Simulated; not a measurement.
A set of related cells and their Bader charge of H.

Cell A: a slab of composition Al32HO48, 81 atoms, rectangular cell of 8.07 × 8.41 Å (67.9 Å²), symmetry P1 within 0.02 Å, 10.2 Å thick under 16 Å of vacuum, in-plane vectors held at the given values, so it may be strained; planes from bottom to top: Al4O6 × 7 | Al4HO6; a model cell; spin state with PBE: net moment 1.0 μB a cell, k-point mesh 3×3×1.
```
CELL_PARAMETERS angstrom
      8.06800     0.00000     0.00000
      0.00000     8.41300     0.00000
      0.00000     0.00000    26.51399
ATOMIC_POSITIONS crystal
  Al 0.85516 0.75044 0.45684
  Al 0.10876 0.24971 0.41534
  Al 0.47684 0.24995 0.35007
  Al 0.43064 0.74990 0.30578
  Al 0.83718 0.74981 0.34715
  Al 0.12432 0.24992 0.31476
  Al 0.25017 0.74965 0.41966
  Al 0.72850 0.24965 0.45937
  Al 0.37202 0.07742 0.46267
  Al 0.59931 0.56771 0.40599
  Al 0.59910 0.93185 0.40554
  Al 0.37179 0.42151 0.46282
  Al 0.13283 0.57747 0.32503
  Al 0.84836 0.08390 0.35108
  Al 0.84839 0.41579 0.35127
  Al 0.13286 0.92214 0.32497
  O  0.12445 0.74984 0.36456
  O  0.90100 0.25001 0.30663
  O  0.34804 0.24986 0.41288
  O  0.61955 0.74944 0.45767
  O  0.09185 0.74881 0.46694
  O  0.87245 0.24980 0.40741
  O  0.33018 0.25001 0.30172
  O  0.60099 0.74998 0.34875
  O  0.09820 0.40532 0.36240
  O  0.91444 0.91532 0.30914
  O  0.91437 0.58419 0.30924
  O  0.09815 0.09437 0.36228
  O  0.37330 0.92019 0.41175
  O  0.59886 0.41850 0.45812
  O  0.59884 0.08093 0.45761
  O  0.37335 0.57909 0.41203
  O  0.13047 0.40422 0.46827
  O  0.82825 0.90111 0.40191
  O  0.82835 0.59866 0.40208
  O  0.13075 0.09461 0.46782
  O  0.31462 0.91368 0.29177
  O  0.62090 0.41441 0.35532
  O  0.62089 0.08535 0.35497
  O  0.31468 0.58598 0.29188
  Al 0.87164 0.74931 0.66037
  Al 0.09334 0.26107 0.63048
  Al 0.48097 0.24818 0.56796
  Al 0.48351 0.74932 0.51363
  Al 0.84573 0.74984 0.56281
  Al 0.11308 0.24874 0.51832
  Al 0.22447 0.75368 0.62782
  Al 0.68798 0.25899 0.65957
  Al 0.35626 0.08666 0.67105
  Al 0.59565 0.58676 0.62576
  Al 0.59857 0.91857 0.62516
  Al 0.34425 0.42516 0.67009
  Al 0.11928 0.57822 0.51858
  Al 0.84319 0.07710 0.56466
  Al 0.84328 0.42230 0.56517
  Al 0.11869 0.92062 0.51824
  O  0.10852 0.74964 0.56685
  O  0.84898 0.25026 0.51766
  O  0.34077 0.24974 0.62133
  O  0.65390 0.75231 0.67003
  O  0.07516 0.77992 0.67572
  O  0.86595 0.25086 0.61981
  O  0.35884 0.24942 0.51297
  O  0.60643 0.74835 0.56981
  O  0.08020 0.40586 0.56549
  O  0.87676 0.90551 0.51507
  O  0.87710 0.59172 0.51603
  O  0.07905 0.09108 0.56476
  O  0.37113 0.91243 0.63234
  O  0.57756 0.42717 0.67796
  O  0.58874 0.08263 0.67577
  O  0.36929 0.59608 0.63093
  O  0.13173 0.40886 0.67644
  O  0.83801 0.90976 0.61225
  O  0.84042 0.59073 0.61339
  O  0.12981 0.09246 0.67605
  O  0.34623 0.91551 0.51103
  O  0.61692 0.41167 0.57890
  O  0.61616 0.08387 0.57553
  O  0.34668 0.58257 0.51141
  H  0.08649 0.98060 0.67645
```

Cell B: a slab of composition Al32HO48, 81 atoms, rectangular cell of 11.17 × 8.41 Å (94.0 Å²), symmetry P1 within 0.02 Å, 7.3 Å thick under 16 Å of vacuum, in-plane vectors held at the given values, so it may be strained; planes from bottom to top: Al8O12 | Al2 | Al4O12 | Al4 | Al4O12 | Al2 | Al8HO12, its two faces unlike (dipole correction applied); a model cell; spin state with PBE: net moment 1.0 μB a cell, k-point mesh 2×3×1.
```
CELL_PARAMETERS angstrom
     11.17400     0.00000     0.00000
      0.00000     8.41300     0.00000
      0.00000     0.00000    22.92247
ATOMIC_POSITIONS crystal
  Al 0.04933 0.18757 0.62289
  Al 0.40331 0.76579 0.36210
  Al 0.29884 0.75099 0.49063
  Al 0.17290 0.24830 0.49140
  Al 0.30838 0.25444 0.61792
  Al 0.16675 0.74946 0.36114
  Al 0.45342 0.25506 0.39652
  Al 0.03136 0.75052 0.58099
  Al 0.05128 0.92279 0.44956
  Al 0.42587 0.42743 0.52843
  Al 0.42428 0.07803 0.52647
  Al 0.05557 0.57054 0.45102
  Al 0.19905 0.42429 0.36791
  Al 0.28842 0.92109 0.61216
  Al 0.29292 0.60395 0.61419
  Al 0.20940 0.10046 0.36862
  O  0.31380 0.26253 0.35768
  O  0.17480 0.75780 0.61985
  O  0.42479 0.74904 0.44068
  O  0.04685 0.24193 0.54307
  O  0.08969 0.24796 0.35377
  O  0.40260 0.76001 0.62599
  O  0.16500 0.75236 0.44595
  O  0.30794 0.25274 0.53485
  O  0.29091 0.61053 0.34641
  O  0.19719 0.09754 0.63237
  O  0.22653 0.42936 0.64954
  O  0.27653 0.91054 0.34812
  O  0.43893 0.08591 0.44525
  O  0.03860 0.58350 0.53212
  O  0.03277 0.91654 0.53050
  O  0.44314 0.41504 0.44817
  O  0.06859 0.57642 0.36550
  O  0.42252 0.09774 0.61632
  O  0.42923 0.40195 0.61338
  O  0.04033 0.88529 0.35983
  O  0.17211 0.07751 0.44441
  O  0.30440 0.58057 0.53678
  O  0.30307 0.92645 0.53403
  O  0.18023 0.42071 0.44692
  Al 0.55991 0.24847 0.61528
  Al 0.90388 0.76541 0.36293
  Al 0.79582 0.74671 0.48957
  Al 0.67718 0.24927 0.48716
  Al 0.79492 0.25095 0.61651
  Al 0.66690 0.75123 0.35888
  Al 0.95306 0.25393 0.39796
  Al 0.53579 0.75292 0.57847
  Al 0.55119 0.92473 0.44754
  Al 0.92336 0.42533 0.53218
  Al 0.91532 0.07136 0.52553
  Al 0.55569 0.57318 0.44801
  Al 0.69911 0.42554 0.36524
  Al 0.77819 0.91310 0.61175
  Al 0.77945 0.57938 0.61193
  Al 0.70986 0.10102 0.36597
  O  0.81512 0.26330 0.35738
  O  0.67082 0.74765 0.62003
  O  0.92530 0.74644 0.44168
  O  0.54767 0.24667 0.53489
  O  0.58990 0.24896 0.35128
  O  0.89432 0.75096 0.62464
  O  0.66459 0.75328 0.44299
  O  0.80826 0.24516 0.53246
  O  0.79185 0.61121 0.34533
  O  0.68386 0.09596 0.62983
  O  0.67888 0.39810 0.63052
  O  0.77770 0.91082 0.34627
  O  0.93861 0.08278 0.44584
  O  0.53806 0.58794 0.52861
  O  0.53597 0.91715 0.52820
  O  0.94594 0.40899 0.45152
  O  0.56829 0.57863 0.36237
  O  0.90792 0.08320 0.61632
  O  0.90082 0.41475 0.61503
  O  0.53955 0.88679 0.35804
  O  0.67314 0.07730 0.44137
  O  0.79937 0.57612 0.53335
  O  0.79663 0.92065 0.53305
  O  0.67951 0.42238 0.44368
  H  0.14191 0.41855 0.66247
```

All numbers come from an electronic-structure code, plane waves with PAW, its PAW set soft_1, cutoff 420 eV. The structures are at rest with PBE, within the held lattices; cell A was relaxed in a state without net moment, and its charge is that of the state with 1.0 μB at this fixed geometry. Neutral cells; Fermi-Dirac smearing of at most 0.05 eV in the solids, energies taken to zero width. Larger cells are relaxed from a start prepared with the learned potential CHGNet, on a coarser mesh till forces fall under 0.03 eV/Å, which some starts already meet. No structure search was made; lower ones may exist. No search over spin orders was made beyond those shown. Values are for these cell sizes. A dispersion term ran beside these levels; it doesn't touch the electrons. Electrons of density maxima off the nuclei are shared among the atoms. Mean over the atoms, with the range where they differ; positive means electrons lost.

**Question.** What does PBE give for the Bader charge of H of each cell (e)?

**Answer.** 
```
cell   PBE
----  ----
A     0.60
B     0.53
```

With PBE the value of A exceeds that of B by 0.07 e.
